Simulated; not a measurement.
A computed series for BN: response to strain

The reference is BN in the zinc blende structure (space group F-43m, No. 216; a = 3.606 Å).

Strains are applied to the cell and any free atomic positions relax.

Level of theory: PBEsol, PAW, 420 eV (no spin-orbit coupling).

Notes on the quantities. hole mass: degenerate bands, along [100].

| change | hole mass | smallest direct gap | electron mass | shortest interatomic distance |
|---|---|---|---|---|
| base | 0.52 mₑ (at Γ) | 8.81 eV | 0.89 mₑ along k, 0.29 mₑ across (at X) | 1.561 Å |
| isotropic strain −3.00 % | 0.49, 0.49, 0.55 mₑ (at Γ) | 9.24 eV | 0.86 mₑ along k, 0.29 mₑ across (at X) | 1.514 Å |
| isotropic strain −2.00 % | 0.50, 0.50, 0.53 mₑ (at Γ) | 9.09 eV | 0.87 mₑ along k, 0.29 mₑ across (at X) | 1.530 Å |
| isotropic strain −1.50 % | 0.51, 0.51, 0.53 mₑ (at Γ) | 9.02 eV | 0.87 mₑ along k, 0.29 mₑ across (at X) | 1.538 Å |
| isotropic strain −1.00 % | 0.51 mₑ (at Γ) | 8.95 eV | 0.88 mₑ along k, 0.29 mₑ across (at X) | 1.546 Å |
| isotropic strain −0.50 % | 0.33, 0.52, 0.52 mₑ (at Γ) | 8.88 eV | 0.88 mₑ along k, 0.29 mₑ across (at X) | 1.553 Å |
| isotropic strain +0.50 % | 0.50, 0.52, 0.52 mₑ (at Γ) | 8.74 eV | 0.89 mₑ along k, 0.30 mₑ across (at X) | 1.569 Å |
| isotropic strain +1.50 % | 0.49, 0.53, 0.53 mₑ (at Γ) | 8.60 eV | 0.91 mₑ along k, 0.30 mₑ across (at X) | 1.585 Å |
| isotropic strain +2.50 % | 0.48, 0.54, 0.54 mₑ (at Γ) | 8.46 eV | 0.92 mₑ along k, 0.30 mₑ across (at X) | 1.600 Å |
| isotropic strain +3.00 % | 0.47, 0.55, 0.55 mₑ (at Γ) | 8.38 eV | 0.93 mₑ along k, 0.30 mₑ across (at X) | 1.608 Å |

Effective masses come from finite differences of ±0.01 Å⁻¹. Along k means along the line from Γ to the band edge. No phonon test of stability was made.
